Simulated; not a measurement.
**Response to strain in MgSe**

Take MgSe in the rock salt structure (space group Fm-3m, No. 225; a = 5.3913 Å) as the base. Axes: x, y, z lie along the cube axes.

Strains are applied to the cell and any free atomic positions relax; under biaxial strain the out-of-plane vector relaxes too.

All numbers come from LDA (PAW; 420 eV plane waves; scalar-relativistic without spin-orbit coupling).

```tsv
biaxial strain, plane normal [111], relaxed out of plane (%)	out-of-plane strain (%)
0	0.00
0.42	?
0.83	-0.49
1.25	-0.74
1.67	-0.99
2.08	-1.23
2.5	-1.48
```

Q: Fit ε⊥ = −νε + γε² (strains in %) to the rows shown and predict the withheld row.

A: Least squares on the printed values gives ν = 0.59 (the biaxial Poisson response) and γ = 0.000 (largest residual 0.00 %); this predicts -0.25 %, and the run gives -0.25 %, in agreement.

No phonon test of stability was made.
